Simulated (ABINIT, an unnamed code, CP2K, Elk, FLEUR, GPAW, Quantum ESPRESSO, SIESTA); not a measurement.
## AlN (F-43m, 2 atoms in the cell) computed with different codes at matched settings

Self-consistent single point, at a second geometry (lattice scaled by 0.98). First geometry:

```
AlN
1.0
    0.00000     2.17460     2.17460
    2.17460     0.00000     2.17460
    2.17460     2.17460     0.00000
Al N
1 1
Direct
  0.00000   0.00000   0.00000
  0.75000   0.75000   0.75000
```

Shared settings, as the unnamed code writes them: kpoints.mp_grid.grid = 9 9 9; scf.occupations.method = fixed. Potentials and cutoffs stand in the table.

```
code                                                                                                                                model  ΔF from the first geometry (meV/atom)  pressure (GPa)  gap on the mesh (eV)           cutoff
----------------  -----------------------------------------------------------------------------------------------------------------------  -------------------------------------  --------------  --------------------  ---------------
ABINIT                                                           PBE, norm-conserving pseudopotentials (PseudoDojo nc-sr-05 PBE standard)                                   54.5           22.30                 3.558          1143 eV
Quantum ESPRESSO                                                                        PBE, SSSP 1.1.2 efficiency (PBE) pseudopotentials                                   57.8           23.31                 3.551            45 Ry
Elk                                                          PBE, all-electron FP-LAPW, Elk's shipped species files, default APW+lo basis                                   58.1               –                 3.518         rgkmax 7
FLEUR                                                                        PBE, all-electron FLAPW (FLEUR), scalar-relativistic valence                                   59.3               –                 3.568  Kmax 4.5 1/bohr
GPAW                                                                                         PBE, GPAW PAW datasets PBE (gpaw-data 1.0.1)                                   63.2               –                 3.539           950 eV
SIESTA            GGA PBE, numerical atomic orbitals DZP, PseudoDojo PBE standard norm-conserving potentials (rewritten from UPF to PSML)                                   63.1           24.78                 3.532      grid 350 Ry
CP2K                                                              PBE, GPW, DZVP-MOLOPT-SR-GTH basis, GTH-PBE potentials (GTH_POTENTIALS)                                   52.6           21.56                 3.558      grid 400 Ry
unnamed                                                                                                            PBE, default PAW files                                   56.0           22.21                 3.558           420 eV
```

For the unnamed code (by 0.5 GPa) the energy change implies a higher mean pressure, against the two pressures, than for the other programs: a sign of finite-basis (Pulay) stress.

A dash marks a value that a program does not give, or that is left out as unsure.

Gaps are read on the mesh.

The spread over the programs that give each value: ΔF from the first geometry within 10.6 meV/atom; pressure within 3.22 GPa; gap on the mesh within 0.050 eV.

SIESTA and CP2K use small atom-centred bases, whose incompleteness enters pressures, forces and empty levels differently from a plane-wave cutoff. Elk and FLEUR treat all electrons, but the usual bases taken here (sphere radii, linearisation, local orbitals, empty states) were not tested for convergence, so the values are no reference for the others. The unnamed code's pressure is given at a fixed set of plane waves, as the other plane-wave codes print theirs; with its correction for the finite basis it is 22.73 GPa (the shift of 0.52 GPa shows how far the cutoff is from converged). The pressure of GPAW is left out: its cutoff lies under the one at which its stress was checked. In the pressure, Quantum ESPRESSO (by 1.01) and SIESTA (by 2.48) lie more than 1 GPa from the median of the plane-wave programs.

The starting cell comes from a database of computed structures (which also holds hypothetical and non-ambient phases and stackings), without a prior relaxation at this level. Its lattice was rescaled by a random factor within 2.5 % of one. For this run, on top of that: lattice scaled by 0.98.

Keys are those of the unnamed code.
